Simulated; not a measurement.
## Response to strain in AgCl

Start from AgCl in the rock salt structure (space group Fm-3m, No. 225; a = 5.4475 Å). Axes: x, y, z lie along the cube axes.

Strains are applied to the cell and any free atomic positions relax.

Method: Kohn–Sham DFT with the PBEsol functional, run with PAW and 420 eV plane waves, spin-orbit coupling left out.

Notes on the quantities. energy relative to the base: free energy F. smallest direct gap: the smallest found at the sampled k-points, so its changes of 0.01 to 0.02 eV between rows are sampling scatter, not a response to strain.

```
case                         band gap  volume per atom  smallest direct gap  energy relative to the base
---------------------------  --------  ---------------  -------------------  ---------------------------
base                          0.72 eV         20.21 Å³              3.03 eV                   0 meV/atom
tensor shear ε_xy = +1.43 %   0.70 eV         20.20 Å³              3.03 eV                +0.2 meV/atom
tensor shear ε_xy = +1.71 %   0.69 eV         20.20 Å³              3.02 eV                +0.3 meV/atom
tensor shear ε_xy = +0.86 %   0.71 eV         20.21 Å³              3.01 eV                +0.1 meV/atom
tensor shear ε_xy = +2.00 %   0.68 eV         20.20 Å³              3.01 eV                +0.5 meV/atom
tensor shear ε_xy = +0.57 %   0.71 eV         20.21 Å³              3.01 eV                 0.0 meV/atom
tensor shear ε_xy = +1.14 %   0.70 eV         20.20 Å³              3.03 eV                +0.2 meV/atom
tensor shear ε_xy = +0.29 %   0.72 eV         20.21 Å³              3.02 eV                 0.0 meV/atom
```

Stability against distortions was not tested.
